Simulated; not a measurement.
A structure of (Pb,Sn)Se alloy cell Pb5Sn3Se8 (rock salt start) off equilibrium:

```xyz
32
Lattice="-6.1537 6.1537 6.1536 6.1537 -6.1537 6.1536 6.1537 6.1537 -6.1536" Properties=species:S:1:pos:R:3 pbc="T T T"
Sn     6.1537     3.0768    -3.0768
Pb     6.1537     0.0000     0.0000
Sn     6.1537    -3.0768     3.0768
Sn     3.0769     6.1504    -3.0768
Pb     0.0000     0.0000     0.0000
Pb     3.0769     3.0768    -0.0052
Sn     3.0769    -0.0033     3.0768
Pb     6.1537     3.0768     3.0768
Pb     3.0769    -3.0768     6.1484
Pb     0.0000     6.1537     0.0000
Pb     0.0000     3.0768     3.0768
Sn     3.0769     6.1570     3.0768
Pb     0.0000     0.0000     6.1536
Pb     3.0769     3.0768     6.1587
Sn    -3.0769     6.1570     3.0768
Pb    -3.0769     3.0768     6.1587
Se     3.0769     0.0000     6.1536
Se    -3.0769     3.0768     3.0768
Se     3.0769     6.1537     0.0000
Se     0.0000     3.0768     6.1645
Se     3.0769     3.0768     3.0768
Se     0.0000     0.0107     9.2303
Se     0.0000     9.2305     0.0109
Se     3.0769     0.0000     0.0000
Se     0.0000     6.1644     3.0768
Se     3.0769    -3.0768     3.0768
Se     9.2306     0.0000     0.0000
Se     0.0000     3.0768    -0.0109
Se     3.0769     3.0768    -3.0768
Se     0.0000    -0.0107     3.0768
Se     6.1537     3.0768    -0.0109
Se     6.1537    -0.0107     3.0768
```

All values below come from PBE (plane waves to 420 eV, PAW). No spin–orbit coupling. Its k-point mesh 3×3×3, Fermi–Dirac width 0.01 eV.

Problem. What forces act on the atoms (eV/Å, in the order given), and what is the pressure?

Solution. 
```json
[
 {"atom": "Sn1", "Fx": "0.000", "Fy": "0.000", "Fz": "0.000"},
 {"atom": "Pb2", "Fx": "0.000", "Fy": "0.000", "Fz": "0.000"},
 {"atom": "Sn3", "Fx": "0.000", "Fy": "0.000", "Fz": "0.000"},
 {"atom": "Sn4", "Fx": "0.000", "Fy": "0.001", "Fz": "0.000"},
 {"atom": "Pb5", "Fx": "0.000", "Fy": "0.000", "Fz": "0.000"},
 {"atom": "Pb6", "Fx": "0.000", "Fy": "0.000", "Fz": "0.007"},
 {"atom": "Sn7", "Fx": "0.000", "Fy": "0.001", "Fz": "0.000"},
 {"atom": "Pb8", "Fx": "0.000", "Fy": "0.000", "Fz": "0.000"},
 {"atom": "Pb9", "Fx": "0.000", "Fy": "0.000", "Fz": "0.007"},
 {"atom": "Pb10", "Fx": "0.000", "Fy": "0.000", "Fz": "0.000"},
 {"atom": "Pb11", "Fx": "0.000", "Fy": "0.000", "Fz": "0.000"},
 {"atom": "Sn12", "Fx": "0.000", "Fy": "-0.001", "Fz": "0.000"},
 {"atom": "Pb13", "Fx": "0.000", "Fy": "0.000", "Fz": "0.000"},
 {"atom": "Pb14", "Fx": "0.000", "Fy": "0.000", "Fz": "-0.007"},
 {"atom": "Sn15", "Fx": "0.000", "Fy": "-0.001", "Fz": "0.000"},
 {"atom": "Pb16", "Fx": "0.000", "Fy": "0.000", "Fz": "-0.007"},
 {"atom": "Se17", "Fx": "0.000", "Fy": "0.000", "Fz": "0.000"},
 {"atom": "Se18", "Fx": "0.000", "Fy": "0.000", "Fz": "0.000"},
 {"atom": "Se19", "Fx": "0.000", "Fy": "0.000", "Fz": "0.000"},
 {"atom": "Se20", "Fx": "0.000", "Fy": "0.000", "Fz": "0.125"},
 {"atom": "Se21", "Fx": "0.000", "Fy": "0.000", "Fz": "0.000"},
 {"atom": "Se22", "Fx": "0.000", "Fy": "0.126", "Fz": "0.000"},
 {"atom": "Se23", "Fx": "0.000", "Fy": "0.000", "Fz": "0.125"},
 {"atom": "Se24", "Fx": "0.000", "Fy": "0.000", "Fz": "0.000"},
 {"atom": "Se25", "Fx": "0.000", "Fy": "0.126", "Fz": "0.000"},
 {"atom": "Se26", "Fx": "0.000", "Fy": "0.000", "Fz": "0.000"},
 {"atom": "Se27", "Fx": "0.000", "Fy": "0.000", "Fz": "0.000"},
 {"atom": "Se28", "Fx": "0.000", "Fy": "0.000", "Fz": "-0.125"},
 {"atom": "Se29", "Fx": "0.000", "Fy": "0.000", "Fz": "0.000"},
 {"atom": "Se30", "Fx": "0.000", "Fy": "-0.126", "Fz": "0.000"},
 {"atom": "Se31", "Fx": "0.000", "Fy": "0.000", "Fz": "-0.125"},
 {"atom": "Se32", "Fx": "0.000", "Fy": "-0.126", "Fz": "0.000"}
]
```

Pressure: 0.26 GPa.
